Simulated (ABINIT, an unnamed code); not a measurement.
An ABINIT input for a self-consistent single point of LiLaO₃ (Pm-3m, 5 atoms in the cell) (DFT, PBEsol, plane waves, norm-conserving pseudopotentials (PseudoDojo nc-sr-04 PBEsol standard)):

```
# LiLaO3, PseudoDojo nc-sr-04 PBEsol standard
pp_dirpath "./"
pseudos "Li.upf, La.upf, O.upf"
acell 3*1.0 Angstrom
rprim
         3.7461770000    0.0000000000    0.0000000000
         0.0000000000    3.7461770000    0.0000000000
         0.0000000000    0.0000000000    3.7461770000
natom 5
ntypat 3
znucl 3 57 8
typat 1 2 3 3 3
xcart
         1.8730885000    1.8730885000    1.8730885000
         0.0000000000    0.0000000000    0.0000000000
         1.8730885000    1.8730885000    0.0000000000
         0.0000000000    1.8730885000    1.8730885000
         1.8730885000    0.0000000000    1.8730885000
      Angstrom
ecut 55 Ha
ixc -116133
occopt 3
tsmear 0.1 eV
nband 22
kptopt 1
ngkpt 6 6 6
nshiftk 1
shiftk 0 0 0
nstep 100
tolvrs 1.0e-11
prtwf 0
prtden 0
enunit 1
```

Q: Give the unnamed-code input for the same structure, mesh, smearing and functional.

A: One input that does it (others would too):

Unnamed-code input:
```yaml
crystal:
  lattice:
    - [3.746177, 0.000000, 0.000000]
    - [0.000000, 3.746177, 0.000000]
    - [0.000000, 0.000000, 3.746177]
  atoms:
    - { symbol: Li, position_ang: [1.873088, 1.873088, 1.873088] }
    - { symbol: La, position_ang: [0.000000, 0.000000, 0.000000] }
    - { symbol: O, position_ang: [1.873088, 1.873088, 0.000000] }
    - { symbol: O, position_ang: [0.000000, 1.873088, 1.873088] }
    - { symbol: O, position_ang: [1.873088, 0.000000, 1.873088] }
kpoints:
  mp_grid:
    grid: [6, 6, 6]
hamiltonian:
  xc: pbesol
  pseudopotentials:
    paw: { folder: ./paw }
    kind: paw
scf:
  occupations:
    method: fermi_dirac
    width: 0.0073 Ry
output:
  forces: true
  eigenvalues: true
  stress: true
```

Basis settings and potentials, where a program has them, do not carry over. This input uses DFT, PBEsol, plane waves, PAW files made with PBE. The width in Ry is rounded to four decimals. Both were run: pressure -0.69 GPa in ABINIT and -0.95 in the unnamed code. The unnamed code's pressure is the one without its finite-basis correction.

On the unnamed code: the starting cell comes from a database of computed structures (which also holds hypothetical and non-ambient phases and stackings), without a prior relaxation at this level. For this run, on top of that: lattice scaled by 0.98.

On ABINIT: the starting cell comes from a database of computed structures (which also holds hypothetical and non-ambient phases and stackings), without a prior relaxation at this level. For this run, on top of that: lattice scaled by 0.98.
